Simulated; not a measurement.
Start from LaNiO3 (space group R-3c, No. 167; non-magnetic).

```xyz
10
Lattice="2.7047 1.5616 4.3144 -2.7047 1.5616 4.3144 0.0000 -3.1231 4.3144" Properties=species:S:1:pos:R:3 pbc="T T T"
La     0.0000     0.0000     3.2358
La     0.0000     0.0000     9.7074
Ni     0.0000     0.0000     0.0000
Ni     0.0000     0.0000     6.4716
O      1.4840    -0.5528     7.5502
O     -1.4840     0.5528     5.3930
O     -0.2633     1.5616     7.5502
O      0.2633    -1.5616     5.3930
O     -1.2207    -1.0088     7.5502
O      1.2207     1.0088     5.3930
```

Calculations: PBEsol (PAW, scalar-relativistic without spin-orbit coupling).

Before the change:

The lattice parameter a comes out as 5.409 Å.

The change: cell and atoms relaxed at a pressure of 0.3 GPa.

Task: What does the calculation give for the lattice parameter a after the change?

Result: The lattice parameter a falls by 0.0027 Å, from 5.409 Å to 5.407 Å.

Load acts through the strain it causes; cell and atoms are relaxed under it. Whether these cells are dynamically stable was not tested. Seeded moments were not kept for the base. No Hubbard U is applied and the magnetic state is the run's own (LaNiO3 not spin-polarised; LaNiO3 non-magnetic); small cells can't hold the antiferromagnetic order that many such compounds have, so gaps and moments can be off. The final runs are not spin-polarised.
